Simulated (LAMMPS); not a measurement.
Pressure dependence of liquid Si at 2190 K, from the melt.

All values are model results, not measurements: classical MD, pair style tersoff, file SiC_1994.tersoff (LAMMPS).

```
P (GPa)   state                volume       coordination number  self-diffusion coefficient of Si (not corrected for cell size)        viscosity
-------  ------  --------------------  ------------------------  --------------------------------------------------------------  ---------------
0        liquid  20.67 ± 0.02 Å³/atom  4.26 (counted to 2.90 Å)                                       (5.2 ± 0.2) × 10^-6 cm²/s                -
2        liquid  19.34 ± 0.03 Å³/atom  4.56 (counted to 2.90 Å)                                     (1.30 ± 0.05) × 10^-5 cm²/s     15 ± 4 mPa s
5        liquid  17.91 ± 0.02 Å³/atom  5.02 (counted to 2.90 Å)                                     (2.79 ± 0.10) × 10^-5 cm²/s  6.2 ± 0.5 mPa s
```

Caution: a run this short can hold a crystal over, or a liquid under, the potential's own melting point, which these runs don't give.

Estimate the isothermal bulk modulus of the liquid at zero pressure. A parabola P(ln V) through the three points gives −dP/d ln V = 26 GPa at zero pressure.

States go by the mean squared displacement: a species diffuses where it passes 1.5 Å², still rises and gives D over 1e-6 cm²/s; a crystal has left its structure where atoms lie 0.35 Å off their sites on average or a cubic box changes its shape by 3 %, or the axial ratios of another lie 8 % off the starting cell's, which the potential's own relaxation can also do.

Errors of D are the spread over four groups of atoms in one short run; a floor of about 5 %, a picked value, is safer.

Uncertainties are statistical and leave out the potential's own error.
